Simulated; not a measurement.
Input and output of a self-consistent single point for Cr2CdS4 (Fd-3m, 14 atoms in the cell) (unnamed code).

Computed with PBEsol, default PAW files made with PBE (plane waves; the unnamed code).

The change in words: lattice scaled by 1.015. Reference geometry:
```
Cr2CdS4
1.0
    0.00000     5.10870     5.10870
    5.10870     0.00000     5.10870
    5.10870     5.10870     0.00000
Cr S Cd
4 8 2
Direct
  0.62500   0.62500   0.62500
  0.12500   0.62500   0.62500
  0.62500   0.62500   0.12500
  0.62500   0.12500   0.62500
  0.38930   0.38930   0.38930
  0.41790   0.86070   0.86070
  0.38930   0.38930   0.83210
  0.86070   0.41790   0.86070
  0.83210   0.38930   0.38930
  0.86070   0.86070   0.86070
  0.38930   0.83210   0.38930
  0.86070   0.86070   0.41790
  0.00000   0.00000   0.00000
  0.25000   0.25000   0.25000
```
Moments meant for the start (each program seeds them in its own way; μB, in the order of the atoms Cr Cr Cr Cr S S S S S S S S Cd Cd): 3.0 3.0 3.0 3.0 0.0 0.0 0.0 0.0 0.0 0.0 0.0 0.0 0.0 0.0.

Reference input (self-consistent single point, DFT, PBEsol, plane waves, default PAW files made with PBE): kpoints.mp_grid.grid = 3 3 3; hamiltonian.xc = pbesol; hamiltonian.pseudopotentials = {kind: paw} (the program's default PAW files); magnetization.spin_polarized = true; scf.occupations.method = gaussian; scf.occupations.width = 0.02 Ry. This run's input differs from it in these lines:

```diff
@@ -2,5 +2,5 @@
   lattice:
-    - [0.000000, 5.108700, 5.108700]
-    - [5.108700, 0.000000, 5.108700]
-    - [5.108700, 5.108700, 0.000000]
+    - [0.000000, 5.185330, 5.185330]
+    - [5.185330, 0.000000, 5.185330]
+    - [5.185330, 5.185330, 0.000000]
   atoms:
```

Log, with long lists cut:

```
SCF iter   1: F=—  HF=-36854.451889 eV  |F-HF|=—  |Δ(HF+E_count)|=         —  Δρ=3.36e-2 (↑2.81e-2 ↓3.36e-2)  dr2=6.20e0  dr2_m=7.83e-1  M=11.935 μB ∫|m|=12.874 μB  β_m=0.30  ethr=3.10e-3  ⟨swp⟩=6.6  Hψ=2782  notcnv=0
Mixer restart at iter 1: flushing history
all-band conjugate gradients solve this SCF's bands
preconditioner: auto → Resta (q_TF=auto, 2.444 Å⁻¹)
   [... lines left out ...]
SCF iter  11: F=—  HF=-36853.458226 eV  |F-HF|=—  |Δ(HF+E_count)|=   6.69e-7  Δρ=2.68e-6 (↑2.68e-6 ↓2.11e-6)  dr2=5.08e-8  dr2_m=3.23e-9  M=11.974 μB ∫|m|=13.582 μB  β_m=0.92  ethr=3.95e-10  ⟨swp⟩=2.0  Hψ=1117  notcnv=0  defer=80
SCF iter  12: F=-36853.458226 eV  HF=-36853.458226 eV  |F-HF|=1.37e-9  |Δ(HF+E_count)|=   9.32e-8  Δρ=4.25e-7 (↑4.25e-7 ↓3.58e-7)  dr2=2.64e-9  dr2_m=1.39e-11  M=11.974 μB ∫|m|=13.582 μB  ethr=3.53e-11  ⟨swp⟩=8.5  Hψ=3119  notcnv=0
SCF 1 converged in 12 iterations: F = -36853.458226 eV  dr2 = 2.64e-9
Magnetization: 11.9740 μB (77.9870 up, 66.0130 down)
Absolute magnetization: 13.5847 μB (∫|ρ↑−ρ↓|, with the PAW one-centre terms)
Spin contamination: 0.2944 ħ² per cell (⟨S²⟩ above its minimum at these occupations)
Per-site moments (μB) at R_I (Å): [(2.765438772760523, 1.0120050195413561), (2.76543877276052, 1.0120050195413557), (2.7654387727605223, 1.012005019541356), (2.765438772760524, 1.0120050195413557), (-0.07240560198713042, 1.0120050195413561), [...]
Free energy (F): -36853.458226 eV
Internal energy: -36853.448675 eV  (E = F + TS)
E sigma→0 (E₀):  -36853.453450 eV
Entropy (-TS):   -0.009551 eV (-0.682 meV/atom)
Fermi energy:    8.411002 eV
--- Forces (eV/Å), atoms counted from 1 ---
  atom   1  Cr     0.00000000    -0.00000000    -0.00000000
   [... lines left out ...]
  atom  14  Cd     0.00000000    -0.00000000    -0.00000000
--- Stress (GPa, compression-positive) ---
       -5.713835      -0.000000      -0.000000
        0.000000      -5.713835       0.000000
       -0.000000      -0.000000      -5.713835
  P = ⅓ Tr σ = -5.7138 GPa (-57.138 kbar)
  The stress holds the Pulay correction. Without it, at fixed plane waves, as pw.x and ABINIT print it: P = -5.7420 GPa
```

The run converged in 12 iterations. Against the reference run the free energy rises by 22.0 meV/atom, the pressure goes from -2.23 to -5.71 GPa, the largest force goes from 0.542 to 0.635 eV/Å and the size of the net moment moves little (0.85 to 0.86 μB/atom).

The starting cell comes from a database of published, mostly measured structures (it also holds non-ambient and calculated ones), without a prior relaxation at this level. For this run, on top of that: lattice scaled by 1.015. The magnetic order is the one reached from the typed start; others were not searched systematically. The unnamed code's pressure includes its estimate of the finite-basis (Pulay) stress.

Keys are those of the unnamed code.
